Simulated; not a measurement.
**Effect of biaxial strain −0.81 %, plane normal [111], relaxed out of plane on MgS**

Consider MgS in the rock salt structure (space group Fm-3m, No. 225; a = 5.230 Å). Axes: x, y, z lie along the cube axes.

One thing is altered: biaxial strain −0.81 %, plane normal [111], relaxed out of plane (Cartesian); in-plane vectors clamped, the third vector and the atoms free.

The values are results of PBE/PAW, scalar-relativistic without spin-orbit coupling, not measurements. Settings: 11×11×11 k-points, 0.05 eV Fermi–Dirac smearing.

```tsv
quantity	base	changed	shift
volume per atom	17.88 Å³	17.67 Å³	-0.21 Å³
shortest interatomic distance	2.615 Å	2.604 Å	-0.0104 Å
energy relative to the base (free energy F)	0 meV/atom	+1.2 meV/atom	+1.2 meV/atom
pressure (mean of the normal stresses, compression positive)	0.00 GPa	0.91 GPa	+0.91 GPa
band gap	2.76 eV	2.74 eV	-0.02 eV
gap character	–	indirect, Γ → F	–
smallest direct gap	3.60 eV	3.66 eV	+0.051 eV
valence-band top at Γ (three highest levels, from the VBM)	0.00, 0.00, 0.00 eV	0.00, 0.00, -0.11 eV	–
valley order (the lowest conduction-band minima on the path, energy above the VBM, named in the base's zone)	X along ⟨100⟩ 2.76 eV; Γ 3.60 eV	X along [010] 2.74 eV; Γ 3.66 eV	–
out-of-plane strain	–	+0.43 %	–
ratio −ε⊥/ε∥	–	0.53	–
mean in-plane stress (compression positive)	–	+1.4 GPa	–
```

Gaps are Kohn–Sham eigenvalue differences; semilocal functionals usually give less than the measured gap. Whether these cells are dynamically stable was not tested. k-point labels follow each cell's own Brillouin zone.
